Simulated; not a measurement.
# What tensor shear ε_yz = −1.37 % does to HfC

Base system: HfC in the rock salt structure (space group Fm-3m, No. 225; a = 4.651 Å; relaxed with 0.1 eV smearing). Axes: x, y, z lie along the cube axes.

The change: a pure shear with ε_yz = ε_zy = -0.0137, atoms relaxed at fixed cell.

Method: DFT with PBE, PAW potentials and a 420 eV plane-wave cutoff, scalar-relativistic without spin-orbit coupling. k-mesh 21×21×21 (Γ-centred); smearing 0.1 eV (Fermi–Dirac).

| quantity | base | changed | shift |
|---|---|---|---|
| volume per atom | 12.58 Å³ | 12.58 Å³ | 0.00 Å³ |
| space group | Fm-3m (No. 225) | Immm (No. 71) | – |
| shortest interatomic distance | 232.6 pm | 232.6 pm | 0.0 pm |
| energy relative to the base (free energy F) | 0 meV/atom | +5.0 meV/atom | +5.0 meV/atom |
| pressure | 0.0 GPa | 0.0 GPa | 0.0 GPa |
| band gap | zero | zero | – |
| stress (xx, yy, zz, yz, xz, xy; compression positive) | – | (0.0, 0.1, 0.1, 4.7, 0.0, 0.0) GPa | – |

Cost of the whole job for the changed cell (relaxation, final SCF and bands): around 40 core-seconds (rough).

Relaxations can't break the symmetry they start with, and stability was not tested.
